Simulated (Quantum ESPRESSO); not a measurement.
**Input and output of a self-consistent single point for NaYS2 (P1, 4 atoms in the cell) (Quantum ESPRESSO)**

Method of the run: PBEsol, GBRV 1.5 ultrasoft (PBESOL) pseudopotentials (plane waves; Quantum ESPRESSO).

Input:

```fortran
&control
 calculation = 'scf'
 prefix = 'scf'
 outdir = './tmp'
 pseudo_dir = './'
 tprnfor = .true.
 tstress = .true.
/
&system
 ibrav = 0
 celldm(1) = 13.2393557398
 nat = 4
 ntyp = 3
 ecutwfc = 40
 ecutrho = 320
 occupations = 'smearing'
 smearing = 'marzari-vanderbilt'
 degauss = 0.0036749
/
&electrons
 conv_thr = 1.0d-10
/
ATOMIC_SPECIES
Y     88.9058  y_pbesol_v1.4.uspp.F.UPF
Na    22.9898  na_pbesol_v1.5.uspp.F.UPF
S     32.0600  s_pbesol_v1.4.uspp.F.UPF
CELL_PARAMETERS alat
   0.2826448466     0.1631850778     0.9452420436
  -0.2826448466     0.1631850778     0.9452420436
   0.0000000000    -0.3263701556     0.9452420436
ATOMIC_POSITIONS angstrom
Y    -0.0205485354   -0.0188490760    9.9296121905
Na    0.0192812074    0.0269914378    0.0193835687
S    -0.0245227968    0.0099967441    4.8185551821
S     0.0257881446   -0.0181402492   15.0329409363
K_POINTS automatic
5 5 5  0 0 0
```

The program printed (abridged):

```
     G-vector sticks info
     --------------------
     sticks:   dense  smooth     PW     G-vecs:    dense   smooth      PW
     Sum        2421    1209    381                58709    20679    3689

     bravais-lattice index     =            0
     lattice parameter (alat)  =      13.2394  a.u.
     unit-cell volume          =     607.0387 (a.u.)^3
     number of atoms/cell      =            4
     number of atomic types    =            3
     number of electrons       =        32.00
     number of Kohn-Sham states=           20
     kinetic-energy cutoff     =      40.0000  Ry
     charge density cutoff     =     320.0000  Ry
     scf convergence threshold =      1.0E-10
     mixing beta               =       0.7000
     number of iterations used =            8  plain     mixing
     Exchange-correlation= SLA  PW   PSX  PSC
                           (   1   4  10   8   0   0   0)

     crystal axes: (cart. coord. in units of alat)
               a(1) = (   0.282645   0.163185   0.945242 )
               a(2) = (  -0.282645   0.163185   0.945242 )
               a(3) = (   0.000000  -0.326370   0.945242 )

     reciprocal axes: (cart. coord. in units 2 pi/alat)
               b(1) = (  1.769004  1.021335  0.352643 )
               b(2) = ( -1.769004  1.021335  0.352643 )
               b(3) = (  0.000000 -2.042670  0.352643 )

     ./y_pbesol_v1.4.uspp.F.UPF
     Pseudo is Ultrasoft + core correction, Zval = 11.0
     Using radial grid of  885 points,  6 beta functions with:
     Q(r) pseudized with  8 coefficients,  rinner =    1.200   1.200   1.200
                                                       1.200   1.200

     ./na_pbesol_v1.5.uspp.F.UPF
     Pseudo is Ultrasoft, Zval =  9.0
     Using radial grid of  819 points,  5 beta functions with:
     Q(r) pseudized with  8 coefficients,  rinner =    1.250   1.250   1.250
                                                       1.250   1.250

     ./s_pbesol_v1.4.uspp.F.UPF
     Pseudo is Ultrasoft + core correction, Zval =  6.0
     Using radial grid of  907 points,  6 beta functions with:
     Q(r) pseudized with  8 coefficients,  rinner =    1.300   1.300   1.300
                                                       1.300   1.300

     atomic species   valence    mass     pseudopotential
     Y                11.00    88.90580     Y ( 1.00)
     Na                9.00    22.98980     Na( 1.00)
     S                 6.00    32.06000     S ( 1.00)

     No symmetry found

   Cartesian axes

     site n.     atom                  positions (alat units)
         1        Y      tau(   1) = (  -0.0029330  -0.0026904   1.4173082  )
         2        Na     tau(   2) = (   0.0027521   0.0038526   0.0027667  )
         3        S      tau(   3) = (  -0.0035003   0.0014269   0.6877789  )
         4        S      tau(   4) = (   0.0036809  -0.0025893   2.1457344  )

     number of k points=    63  Marzari-Vanderbilt smearing, width (Ry)=  0.0037
                       cart. coord. in units 2pi/alat
        k(    1) = (   0.0000000   0.0000000   0.0000000), wk =   0.0160000
        k(    2) = (   0.0000000  -0.4085341   0.0705287), wk =   0.0320000
        k(    3) = (   0.0000000  -0.8170682   0.1410573), wk =   0.0320000
   [... 60 lines left out ...]

     Dense  grid:    58709 G-vectors     FFT dimensions: (  75,  75,  75)

     Smooth grid:    20679 G-vectors     FFT dimensions: (  54,  54,  54)

     Initial potential from superposition of free atoms

     starting charge      31.9894, renormalised to      32.0000

     Self-consistent Calculation

     iteration #  1     ecut=    40.00 Ry     beta= 0.70
     Davidson diagonalization with overlap
     ethr =  1.00E-02,  avg # of iterations =  2.3

     Threshold (ethr) on eigenvalues was too large:
     Diagonalizing with lowered threshold

     Davidson diagonalization with overlap
     ethr =  6.45E-04,  avg # of iterations =  2.1

     total energy              =    -236.32376551 Ry
     estimated scf accuracy    <       0.19933685 Ry

     iteration #  2     ecut=    40.00 Ry     beta= 0.70
     Davidson diagonalization with overlap
     ethr =  6.23E-04,  avg # of iterations =  3.9

     total energy              =    -236.37118150 Ry
     estimated scf accuracy    <       0.10360653 Ry

     iteration #  3     ecut=    40.00 Ry     beta= 0.70
     Davidson diagonalization with overlap
     ethr =  3.24E-04,  avg # of iterations =  3.6

     total energy              =    -236.39375818 Ry
     estimated scf accuracy    <       0.01199065 Ry

   [... 8 blocks of this kind left out ...]

     iteration # 12     ecut=    40.00 Ry     beta= 0.70
     Davidson diagonalization with overlap
     ethr =  4.35E-13,  avg # of iterations =  5.0

     total energy              =    -236.39682682 Ry
     estimated scf accuracy    <          1.9E-10 Ry

     iteration # 13     ecut=    40.00 Ry     beta= 0.70
     Davidson diagonalization with overlap
     ethr =  4.35E-13,  avg # of iterations =  2.3

     End of self-consistent calculation

          k = 0.0000 0.0000 0.0000 (  2581 PWs)   bands (ev):

   -44.4580 -35.6734 -16.5547 -16.5445 -16.5439 -15.7867 -15.6227 -15.6196
    -5.9194  -4.9707   2.2595   3.9887   4.0237   5.4549   5.6040   5.6073
     9.0135   9.0647   9.4569   9.6119

          k = 0.0000-0.4085 0.0705 (  2617 PWs)   bands (ev):

   -44.4578 -35.6684 -16.5524 -16.5508 -16.5455 -15.7661 -15.7075 -15.6394
    -5.6391  -5.0289   2.6928   3.5969   4.1044   4.2456   5.2138   5.3924
     8.7257   9.7306   9.7638  10.5200

   [... 61 blocks of this kind left out ...]

     the Fermi energy is     6.7537 ev

!    total energy              =    -236.39682682 Ry
     estimated scf accuracy    <          1.6E-12 Ry
     smearing contrib. (-TS)   =       0.00000000 Ry
     internal energy E=F+TS    =    -236.39682682 Ry

     The total energy is F=E-TS. E is the sum of the following terms:
     one-electron contribution =     -96.08540036 Ry
     hartree contribution      =      58.66932138 Ry
     xc contribution           =     -58.20498043 Ry
     ewald contribution        =    -140.77576741 Ry

     convergence has been achieved in  13 iterations

     Forces acting on atoms (cartesian axes, Ry/au):

     atom    1 type  1   force =     0.00359595    0.00300489    0.00106736
     atom    2 type  2   force =    -0.00086157   -0.00158614   -0.00231129
     atom    3 type  3   force =     0.00347457   -0.00345139   -0.00606943
     atom    4 type  3   force =    -0.00620895    0.00203263    0.00731335

     Total force =     0.013736     Total SCF correction =     0.000003

          total   stress  (Ry/bohr**3)                   (kbar)     P=      -12.35
  -0.00009226   0.00001152   0.00003272          -13.57        1.70        4.81
   0.00001152  -0.00008062  -0.00001685            1.70      -11.86       -2.48
   0.00003272  -0.00001685  -0.00007892            4.81       -2.48      -11.61

   JOB DONE.
```

The run converged in 13 iterations.

The starting cell comes from a database of published, mostly measured structures (it also holds non-ambient and calculated ones), without a prior relaxation at this level. Its atoms were displaced at random from the sites of space group no. 166.

Cost on one core of a shared machine: roughly 4 min.
